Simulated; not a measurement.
# Ag_S in monolayer 1H MoS2

Level of theory: PBE, PAW (plane waves to 420 eV). Details: 48-site cell; 3×3×1 Γ-centred k-points; start: the S site; not converged in cell size.

Neighbours after relaxation, in Å: of the Ag atom: Mo 2.80, Mo 2.85, Mo 2.85.

```
charge  moment (μB)  point group  largest move off a lattice site (Å)
------  -----------  -----------  -----------------------------------
0               1.0           Cs                                 0.53
```

Point groups are those of the whole cell at tolerances of 0.03 and 0.1 Å ("near" where only the looser one holds); none is given for unsettled states.

All states together cost roughly 90 core-minutes.
